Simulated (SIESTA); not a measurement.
**Converging the SCF threshold: La2O3 (P3m1, 5 atoms in the cell)**

```yaml
crystal:
  lattice:
    - [1.97985, -3.42920, 0.00000]
    - [1.97985, 3.42920, 0.00000]
    - [0.00000, 0.00000, 6.16065]
  atoms:
    - { symbol: La, position: [0.33333, 0.66667, 0.25512] }
    - { symbol: La, position: [0.66667, 0.33333, 0.75300] }
    - { symbol: O, position: [0.00000, 0.00000, 0.00000] }
    - { symbol: O, position: [0.33333, 0.66667, 0.64700] }
    - { symbol: O, position: [0.66667, 0.33333, 0.35300] }
```

Level of theory: GGA PBE, numerical atomic orbitals DZP, PseudoDojo PBE standard norm-conserving potentials (rewritten from UPF to PSML) in SIESTA 5.4.2.

Base settings: XC.functional = GGA; XC.authors = PBE; potentials = PseudoDojo PBE standard; PAO.BasisSize = DZP; PAO.EnergyShift = 0.005 Ry; MeshCutoff = 300 Ry; kgrid.MonkhorstPack = 3 3 2; OccupationFunction = FD; ElectronicTemperature = 0.05 eV; MaxSCFIterations = 150.

In this ladder: SCF.DM.Tolerance = default; SCF.DM.Converge = false; SCF.H.Converge = false; SCF.FreeE.Converge = true.

The mesh stays at the base's, so the ladder's end is converged at best in this setting alone.

Only quantities that move along the ladder and can be compared are tabulated; the gap is left out on so coarse a mesh.

Core times come from one kind of shared machine, to one figure; runs under 30 s give none.

The starting cell has typed, rounded lattice constants, without a prior relaxation at this level. Its lattice was rescaled by up to half a per cent. One atom was moved a little off its site on purpose. Values carry the incompleteness of an atom-centred basis. In the base run, with a pressure of about 5 GPa the cell is away from its equilibrium volume at this level.

Steps (SCF.FreeE.Tolerance): 1.0E-01 eV; 1.0E-02 eV; 1.0E-03 eV; 1.0E-04 eV; 1.0E-05 eV; 1.0E-06 eV; 1.0E-07 eV; 1.0E-08 eV; 1.0E-10 eV; 1.0E-12 eV.

**Question.** What is the coarsest SCF.FreeE.Tolerance that holds the forces within 0.02 eV/Å of the last step, with all finer ones?

**Answer.** 1.0E-02 eV, at about 0.4 of the last step's time; the step before is off by 0.044 eV/Å.

**Question.** What is the coarsest SCF.FreeE.Tolerance that holds the free energy within 0.5 meV/atom of the last step, with all finer ones?

**Answer.** 1.0E-02 eV, at about 0.4 of the last step's time; the step before is off by 0.99 meV/atom.

**Question.** What is the coarsest SCF.FreeE.Tolerance that holds the pressure within 0.05 GPa of the last step, with all finer ones?

**Answer.** 1.0E-05 eV; the step before is off by 0.09 GPa.

```tsv
SCF.FreeE.Tolerance	free energy less the last step's (meV/atom)	pressure (GPa)	largest difference of a force vector from the last step's (eV/Å)	core time / last (rough)
1.0E-01 eV	0.99	4.78	0.044	0.4
1.0E-02 eV	0.10	4.81	0.013	0.4
1.0E-03 eV	0.04	4.90	0.004	0.4
1.0E-04 eV	0.04	4.73	0.003	–
1.0E-05 eV	0.00	4.82	0.000	0.5
1.0E-06 eV	0.00	4.82	0.000	–
1.0E-07 eV	0.00	4.82	0.000	0.6
1.0E-08 eV	0.00	4.82	0.000	0.8
1.0E-10 eV	0.00	4.82	0.000	0.8
1.0E-12 eV	0.00	4.82	0.000	1
```
